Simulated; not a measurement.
Start of a relaxation of (Zn,Cd)Se alloy cell Cd5Zn3Se8 (zinc blende start), prepared with a machine-learned potential:

```yaml
crystal:
  lattice:
    - [-0.00111, 6.03884, 6.03884]
    - [6.03773, 0.00000, 6.03773]
    - [6.03773, 6.03773, 0.00000]
  atoms:
    - { symbol: Zn, position: [0.00063, 0.00024, 0.99956] }
    - { symbol: Cd, position: [0.00692, 0.99769, 0.49769] }
    - { symbol: Zn, position: [0.00064, 0.49956, 0.99956] }
    - { symbol: Zn, position: [0.00064, 0.49956, 0.50024] }
    - { symbol: Cd, position: [0.49539, 0.99984, 0.00494] }
    - { symbol: Cd, position: [0.49539, 0.99984, 0.49984] }
    - { symbol: Cd, position: [0.49395, 0.50202, 0.00202] }
    - { symbol: Cd, position: [0.49539, 0.50494, 0.49984] }
    - { symbol: Se, position: [0.11256, 0.13734, 0.11276] }
    - { symbol: Se, position: [0.11256, 0.13734, 0.63734] }
    - { symbol: Se, position: [0.10959, 0.63014, 0.13014] }
    - { symbol: Se, position: [0.11256, 0.61276, 0.63734] }
    - { symbol: Se, position: [0.64602, 0.11837, 0.11780] }
    - { symbol: Se, position: [0.62572, 0.12476, 0.62476] }
    - { symbol: Se, position: [0.64602, 0.61780, 0.11780] }
    - { symbol: Se, position: [0.64602, 0.61780, 0.61837] }
```

The numbers are results of PBE (plane waves to 420 eV, PAW), not measurements. Spin–orbit coupling is left out. Its k-point mesh 4×4×4, Fermi–Dirac width 0.01 eV.

Held fixed: nothing of the cell; free forces relaxed under 0.03 eV/Å.

Q: What does it relax into, and how much energy is released?

A: The energy falls by 0.018 eV, and the end has space group R3m, which the start had and the run cannot lower.

```yaml
crystal:
  lattice:
    - [-0.01395, 6.03119, 6.03119]
    - [6.01724, 0.00000, 6.01724]
    - [6.01724, 6.01724, 0.00000]
  atoms:
    - { symbol: Zn, position: [0.00004, 0.00030, 0.99983] }
    - { symbol: Cd, position: [0.00415, 0.99862, 0.49862] }
    - { symbol: Zn, position: [0.00004, 0.49983, 0.99983] }
    - { symbol: Zn, position: [0.00004, 0.49983, 0.50030] }
    - { symbol: Cd, position: [0.49732, 0.99994, 0.00281] }
    - { symbol: Cd, position: [0.49732, 0.99994, 0.49994] }
    - { symbol: Cd, position: [0.49488, 0.50171, 0.00171] }
    - { symbol: Cd, position: [0.49732, 0.50281, 0.49994] }
    - { symbol: Se, position: [0.11462, 0.13596, 0.11345] }
    - { symbol: Se, position: [0.11462, 0.13596, 0.63596] }
    - { symbol: Se, position: [0.10887, 0.63038, 0.13038] }
    - { symbol: Se, position: [0.11462, 0.61345, 0.63596] }
    - { symbol: Se, position: [0.64336, 0.11918, 0.11873] }
    - { symbol: Se, position: [0.62609, 0.12464, 0.62464] }
    - { symbol: Se, position: [0.64336, 0.61873, 0.11873] }
    - { symbol: Se, position: [0.64336, 0.61873, 0.61918] }
```
